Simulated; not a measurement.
BeS (I-4m2), PBEsol with spin-orbit coupling, rigid bands: Condition of this run: biaxial stress xx = yy = -2 GPa (compression positive) (the target of the relaxation). band gap 2.74 eV, N_c = 6.80e18 cm⁻³ and N_v = 1.58e19 cm⁻³ at 300 K, conductivity masses along z (a = (0.00, 2.45, 2.39) Å; b = (2.45, 0.00, 2.39) Å; c = (2.45, 2.45, 0.00) Å) of 0.783 mₑ (electrons) and 0.681 mₑ (holes). Take k_BT = 0.02585 eV.

Problem. What thermal injection velocity √(2k_BT/πm) limits a ballistic channel along the direction named?

Solution. 6.08e6 cm/s for electrons and 6.52e6 cm/s for holes, a ratio of √(m_h/m_e) = 0.933, for dilute carriers.

Problem. A film of it is 8 nm thick, with its normal along the direction named. Estimate the confinement energies in an infinite well.

Solution. ħ²π²/(2m t²) = 0.376 eV·nm²/(m/mₑ × t²) gives 7.50 meV for electrons and 8.63 meV for holes, so the gap would widen to about 2.76 eV. Finite barriers and nonparabolic bands lower this, and with several valleys or bands the heaviest mass along the normal sets the lowest level, not this average.

Problem. Find the intrinsic carrier density and the intrinsic Fermi level.

Solution. n_i = √(N_c N_v) exp(−E_g/2k_BT) = 1.04e19 × exp(−52.99) = 1.0e-4 cm⁻³. The level lies (k_BT/2) ln(N_v/N_c) = 11 meV from mid-gap (positive towards the conduction band). Each 0.1 eV added to the gap lowers n_i by a factor of 6.9.

Rigid, parabolic bands with the computed gap; masses take one relaxation time for all states.
